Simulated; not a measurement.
The reference is C (space group Cmcm, No. 63; a hypothetical phase, not in the database extracts checked).

```cif
data_C12
_chemical_formula_sum 'C12'
_space_group_name_H-M_alt 'P 1'
_space_group_IT_number 1
_cell_length_a 3.72720
_cell_length_b 3.72720
_cell_length_c 8.32280
_cell_angle_alpha 90.000
_cell_angle_beta 90.000
_cell_angle_gamma 140.778
loop_
_space_group_symop_operation_xyz
  'x, y, z'
loop_
_atom_site_label
_atom_site_type_symbol
_atom_site_fract_x
_atom_site_fract_y
_atom_site_fract_z
_atom_site_occupancy
C1 C 0.75880 0.24120 0.44519 1
C2 C 0.24120 0.75880 0.55481 1
C3 C 0.24120 0.75880 0.94519 1
C4 C 0.75880 0.24120 0.05481 1
C5 C 0.43078 0.56922 0.65749 1
C6 C 0.56922 0.43078 0.34251 1
C7 C 0.56922 0.43078 0.15749 1
C8 C 0.43078 0.56922 0.84251 1
C9 C 0.97049 0.02951 0.40964 1
C10 C 0.02951 0.97049 0.59036 1
C11 C 0.02951 0.97049 0.90964 1
C12 C 0.97049 0.02951 0.09036 1
```

Calculations: DFT with PBEsol, PAW potentials and a 420 eV plane-wave cutoff, spin-orbit coupling left out.

Base values:

| Quantity | Value |
|---|---|
| Width of the top valence band | 3.69 eV |

Modification: a hydrostatic pressure of 5 GPa.

Q: What happens to the width of the top valence band?

A: The width of the top valence band increases by 0.06 eV (3.69 eV → 3.75 eV).

The width is that of the highest filled band alone. Load acts through the strain it causes; cell and atoms are relaxed under it. Stability against distortions was not tested. No other phases were tried under pressure.
